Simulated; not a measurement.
**ZnGeP2, pressure series**

Take ZnGeP₂ in the chalcopyrite structure (space group I-42d, No. 122) as the base.

```
CELL_PARAMETERS angstrom
     -2.74995     2.74995     5.42237
      2.74995    -2.74995     5.42237
      2.74995     2.74995    -5.42237
ATOMIC_POSITIONS crystal
  Zn 0.00000 0.00000 0.00000
  Zn 0.75000 0.25000 0.50000
  Ge 0.50000 0.50000 0.00000
  Ge 0.25000 0.75000 0.50000
  P  0.87500 0.87162 0.49662
  P  0.12838 0.62500 0.00338
  P  0.37500 0.37838 0.50338
  P  0.62162 0.12500 0.99662
```

Cell and atoms are relaxed at each pressure.

Calculations: unnamed code, PBE, PAW, cutoff 420 eV, no spin-orbit coupling.

Notes on the quantities. band gap: an upper bound: an edge found on the path is not a true extremum; the base alone; enthalpy: H = E + PV relative to the base's energy.

| variant | band gap | lattice parameter a | enthalpy |
|---|---|---|---|
| base | 1.14 eV | 5.500 Å | – |
| pressure −2 GPa | 0.98 eV | 5.553 Å | -0.26 eV/atom |
| pressure −1 GPa | 1.08 eV | 5.525 Å | -0.13 eV/atom |
| pressure 2.1 GPa | 1.19 eV | 5.451 Å | +0.27 eV/atom |
| pressure 4.5 GPa | 1.16 eV | 5.402 Å | +0.56 eV/atom |
| pressure 9 GPa | 1.09 eV | ? | +1.09 eV/atom |
| pressure 15 GPa | 1.00 eV | 5.240 Å | +1.77 eV/atom |
| pressure 22.5 GPa | 0.89 eV | ? | +2.58 eV/atom |
| pressure 30 GPa | 0.79 eV | 5.084 Å | +3.36 eV/atom |

Problem. Fill in the withheld entries from the trend.

Solution. 
- pressure 9 GPa, lattice parameter a: 5.325 Å
- pressure 22.5 GPa, lattice parameter a: 5.155 Å

Load acts through the strain it causes; cell and atoms are relaxed under it. No phonon test of stability was made. Competing high-pressure phases were not computed.
